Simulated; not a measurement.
V_Co in CoSi (P2_13) (start: the Co site; 64-site cell, 4×4×4 shifted sampling), charge 0. All values below come from PBE, PAW (plane waves to 420 eV).

```yaml
total_energy_of_the_defect_cell: -179293.9412 eV
total_energy_of_the_perfect_cell: -184421.5166 eV
"μ(Co) in hcp Co, ferromagnetic, atoms added −1": -5126.1513 eV
"Δμ(Co), Si-rich": -1.018 eV
```

Task: Work out the formation energy.

Result: E_f = E(defect) − E(perfect) − Σ n μ = 5127.575 − (5127.170) = 0.41 eV.
